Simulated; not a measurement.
Start of a relaxation of Pt-slab on hBN (a run towards one local minimum of the spacing) (the planes next to the gap being B/N below and Pt above; layers strained to one cell):

```
CELL_PARAMETERS angstrom
      7.52646     0.00000     0.00000
     -3.76323     6.51810     0.00000
      0.00000     0.00000    27.90700
ATOMIC_POSITIONS crystal
  B  0.11111 0.22222 0.34042
  B  0.11111 0.55556 0.34042
  B  0.11111 0.88889 0.34042
  B  0.44444 0.22222 0.34042
  B  0.44444 0.55556 0.34042
  B  0.44444 0.88889 0.34042
  B  0.77778 0.22222 0.34042
  B  0.77778 0.55556 0.34042
  B  0.77778 0.88889 0.34042
  N  0.22222 0.11111 0.34042
  N  0.22222 0.44444 0.34042
  N  0.22222 0.77778 0.34042
  N  0.55556 0.11111 0.34042
  N  0.55556 0.44444 0.34042
  N  0.55556 0.77778 0.34042
  N  0.88889 0.11111 0.34042
  N  0.88889 0.44444 0.34042
  N  0.88889 0.77778 0.34042
  Pt 0.23810 0.04762 0.41567
  Pt 0.38095 0.47619 0.41567
  Pt 0.52381 0.90476 0.41567
  Pt 0.66667 0.33333 0.41567
  Pt 0.80952 0.76190 0.41567
  Pt 0.95238 0.19048 0.41567
  Pt 0.09524 0.61905 0.41567
  Pt 0.42857 0.28572 0.49697
  Pt 0.57143 0.71429 0.49697
  Pt 0.71429 0.14286 0.49697
  Pt 0.85714 0.57143 0.49697
  Pt 0.00000 0.00000 0.49697
  Pt 0.14286 0.42857 0.49697
  Pt 0.28571 0.85714 0.49697
  Pt 0.47619 0.09524 0.57828
  Pt 0.61905 0.52381 0.57828
  Pt 0.76191 0.95238 0.57828
  Pt 0.90476 0.38095 0.57828
  Pt 0.04762 0.80952 0.57828
  Pt 0.19048 0.23810 0.57828
  Pt 0.33333 0.66667 0.57828
  Pt 0.23810 0.04762 0.65958
  Pt 0.38095 0.47619 0.65958
  Pt 0.52381 0.90476 0.65958
  Pt 0.66667 0.33333 0.65958
  Pt 0.80952 0.76190 0.65958
  Pt 0.95238 0.19048 0.65958
  Pt 0.09524 0.61905 0.65958
```

Computed with PBE+D3(BJ) (plane waves to 420 eV, PAW). Scalar-relativistic, without spin–orbit coupling. Its k-point mesh 5×5×1, Fermi–Dirac width 0.05 eV. A dipole correction is on.

Held fixed: the whole cell; x and y of atoms 33, 34, 35, 36, 37, 38, 39, 40, 41, 42, 43, 44, 45, 46 are held; free forces relaxed under 0.02 eV/Å.

Problem. What does it relax into, and how much energy is released?

Solution. The energy falls by 5.807 eV, and the end has space group P3, which the start had and the run cannot lower; the largest move of an atom within the cell is 0.639 Å (N17).

```
CELL_PARAMETERS angstrom
      7.52646     0.00000     0.00000
     -3.76323     6.51810     0.00000
      0.00000     0.00000    27.90700
ATOMIC_POSITIONS crystal
  B  0.11129 0.22242 0.31910
  B  0.11103 0.55549 0.31848
  B  0.11113 0.88871 0.31910
  B  0.44471 0.22229 0.31827
  B  0.44451 0.55553 0.31848
  B  0.44447 0.88897 0.31848
  B  0.77771 0.22242 0.31827
  B  0.77758 0.55529 0.31827
  B  0.77758 0.88887 0.31910
  N  0.22231 0.11103 0.31883
  N  0.22227 0.44444 0.31808
  N  0.22217 0.77773 0.31808
  N  0.55565 0.11117 0.31753
  N  0.55552 0.44435 0.31753
  N  0.55556 0.77783 0.31808
  N  0.88897 0.11128 0.31883
  N  0.88883 0.44448 0.31753
  N  0.88872 0.77769 0.31883
  Pt 0.23816 0.04759 0.43276
  Pt 0.38114 0.47659 0.43295
  Pt 0.52341 0.90455 0.43295
  Pt 0.66667 0.33333 0.43327
  Pt 0.80943 0.76184 0.43276
  Pt 0.95241 0.19057 0.43276
  Pt 0.09545 0.61886 0.43295
  Pt 0.42832 0.28566 0.51292
  Pt 0.57173 0.71412 0.51282
  Pt 0.71434 0.14266 0.51292
  Pt 0.85734 0.57168 0.51292
  Pt 0.00000 0.00000 0.51283
  Pt 0.14239 0.42827 0.51282
  Pt 0.28588 0.85761 0.51282
  Pt 0.47619 0.09524 0.59078
  Pt 0.61905 0.52381 0.59078
  Pt 0.76190 0.95238 0.59074
  Pt 0.90476 0.38095 0.59078
  Pt 0.04762 0.80952 0.59074
  Pt 0.19048 0.23810 0.59074
  Pt 0.33333 0.66667 0.59061
  Pt 0.23810 0.04762 0.67065
  Pt 0.38095 0.47619 0.67061
  Pt 0.52381 0.90476 0.67061
  Pt 0.66667 0.33333 0.67066
  Pt 0.80952 0.76190 0.67065
  Pt 0.95238 0.19048 0.67065
  Pt 0.09524 0.61905 0.67061
```
